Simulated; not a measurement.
Most stable of the computed structures of the (111)B surface of zinc-blende ZnS (S plane on top) against the chemical potentials. Δμ(H) counts from half an H2 molecule at 0 K; Δμ(Zn) runs from -1.65 eV (S-rich) to 0 (Zn-rich), a span set by the bulk's formation energy. Candidates: 2x2 Zn adatom at T4 (3 S–Zn bonds formed); 2x2 cell from a buckled start; 2x2 with 1 H on 4 top atoms [spin start, no net moment]; 2x2 Zn adatom at T1; 2x2 S adatom at T1 [spin, 1.8 μB a cell]; 2x2 S adatom at T4 (2 S–S bonds formed); SH on every top atom (2 S–S bonds broke; like top atoms buckled by 0.5 Å); 2x2 S vacancy; Zn trimer, 2x2 (2 S–Zn bonds formed; like top atoms buckled by 0.9 Å); relaxed from the ideal S-terminated 1x1; H on every top atom (like top atoms buckled by 0.5 Å); 2x2 with 2 H on 4 top atoms; S trimer, 2x2 (2 S–S bonds broke; like top atoms buckled by 1.3 Å); 2x2 with 3 H on 4 top atoms [spin start, no net moment]; 2x2 S adatom at H3 (2 S–S bonds broke); 2x2 Zn adatom at H3. Reservoirs: Zn: hcp Zn, S: ⅛ S8(g). These are constructed structures in small cells; real faces may alloy, dewet or reconstruct in larger ones, and not all known structures of the face are among them. Slabs of about 13 Å with all that they carry, Fermi-Dirac smearing of 0.025 eV. Bottom of the slabs: H caps. Relaxed from the named starts with such symmetry as they have, on meshes of like density; energies extrapolated to zero smearing; no spin-orbit coupling, no U. Spin-polarised runs, if any, are marked in brackets, and their order is one that fits the cell; the others ran without spin.

The numbers are results of PBE (plane waves to 420 eV, PAW), not measurements.

```json
[
 {"Δμ(H) (eV)": "-2.0", "Δμ(Zn) = -1.65 eV": "2x2 S vacancy", "Δμ(Zn) = -1.24 eV": "2x2 S vacancy", "Δμ(Zn) = -0.83 eV": "2x2 S vacancy", "Δμ(Zn) = -0.41 eV": "2x2 S vacancy", "Δμ(Zn) = 0.00 eV": "2x2 S vacancy"},
 {"Δμ(H) (eV)": "-1.5", "Δμ(Zn) = -1.65 eV": "2x2 S vacancy", "Δμ(Zn) = -1.24 eV": "…", "Δμ(Zn) = -0.83 eV": "2x2 S vacancy", "Δμ(Zn) = -0.41 eV": "2x2 S vacancy", "Δμ(Zn) = 0.00 eV": "2x2 S vacancy"},
 {"Δμ(H) (eV)": "-1.0", "Δμ(Zn) = -1.65 eV": "…", "Δμ(Zn) = -1.24 eV": "2x2 S vacancy", "Δμ(Zn) = -0.83 eV": "2x2 S vacancy", "Δμ(Zn) = -0.41 eV": "2x2 S vacancy", "Δμ(Zn) = 0.00 eV": "2x2 S vacancy"},
 {"Δμ(H) (eV)": "-0.5", "Δμ(Zn) = -1.65 eV": "2x2 with 2 H on 4 top atoms", "Δμ(Zn) = -1.24 eV": "2x2 with 2 H on 4 top atoms", "Δμ(Zn) = -0.83 eV": "2x2 with 2 H on 4 top atoms", "Δμ(Zn) = -0.41 eV": "2x2 S vacancy", "Δμ(Zn) = 0.00 eV": "2x2 S vacancy"},
 {"Δμ(H) (eV)": "0.0", "Δμ(Zn) = -1.65 eV": "2x2 with 2 H on 4 top atoms", "Δμ(Zn) = -1.24 eV": "2x2 with 2 H on 4 top atoms", "Δμ(Zn) = -0.83 eV": "2x2 with 2 H on 4 top atoms", "Δμ(Zn) = -0.41 eV": "…", "Δμ(Zn) = 0.00 eV": "2x2 with 2 H on 4 top atoms"}
]
```

### Question
What belongs in the gaps?

### Answer

- -1.5, Δμ(Zn) = -1.24 eV: 2x2 S vacancy
- -1.0, Δμ(Zn) = -1.65 eV: 2x2 S vacancy
- 0.0, Δμ(Zn) = -0.41 eV: 2x2 with 2 H on 4 top atoms
